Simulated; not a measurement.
**CuI: x(Ag) = 0.25, 8 atoms, P-43m**

Base system: CuI in the zinc blende structure (space group F-43m, No. 216; a = 6.023 Å).

The other end (x = 1) is AgI in the zinc blende structure (space group F-43m, No. 216): 35.55 Å³/atom, gap 1.82 eV.

The change: a fraction x = 0.25 of the Cu sites is given to Ag, ordered in a cell of 8 atoms (starting symmetry P-43m) and fully relaxed.

Computed with r2SCAN (plane waves to 500 eV, PAW, without spin-orbit coupling). Γ-centred 6×6×6 mesh, Fermi–Dirac width 0.05 eV, for the changed cell.

* **Volume per atom**: 29.23 Å³ (base 27.31 Å³)
* **Density**: 5.72 g/cm³ (base 5.79 g/cm³)
* **Shortest interatomic distance**: 4.961 bohr (base 4.928 bohr)
* **Band gap**: 1.55 eV (base 1.67 eV)
* **Gap character (in this cell's own zone, which can be folded)**: direct at Γ (base direct at Γ)
* **Electron mass**: 0.18 mₑ (at Γ) (base 0.18 mₑ (at Γ))
* **Hole mass (degenerate bands, along [100])**: 0.29, 0.81, 0.81 mₑ (at Γ) (base 0.29, 0.71, 0.71 mₑ (at Γ))
* **Mixing energy**: +12 meV/atom
* **Deviation of the volume from the linear (Vegard-type) interpolation**: -0.5 %
* **Bowing parameter b of this ordering, from Eg = [1−x] Eg[0] + x Eg[1] − b x [1−x]**: 0.8 eV
* **Mean first-shell distances**: Cu–I 2.625 Å (end compound 2.608 Å), Ag–I 2.804 Å (end compound 2.848 Å)

Final structure:

```yaml
crystal:
  lattice:
    - [6.16080, 0.00000, 0.00000]
    - [0.00000, 6.16080, 0.00000]
    - [0.00000, 0.00000, 6.16080]
  atoms:
    - { symbol: I, position: [0.26276, 0.73724, 0.26276] }
    - { symbol: I, position: [0.73724, 0.73724, 0.73724] }
    - { symbol: I, position: [0.26276, 0.26276, 0.73724] }
    - { symbol: I, position: [0.73724, 0.26276, 0.26276] }
    - { symbol: Cu, position: [0.50000, 0.00000, 0.50000] }
    - { symbol: Ag, position: [0.00000, 0.00000, 0.00000] }
    - { symbol: Cu, position: [0.50000, 0.50000, 0.00000] }
    - { symbol: Cu, position: [0.00000, 0.50000, 0.50000] }
```

Each cell is one ordered arrangement of few atoms, which overstates ordering effects compared with a random alloy. With I present, leaving out spin-orbit coupling can change the band edges. Effective masses come from finite differences of ±0.01 Å⁻¹. Stability against distortions was not tested. The final runs are not spin-polarised. k-point labels follow each cell's own Brillouin zone.

The program is a first-principles code.
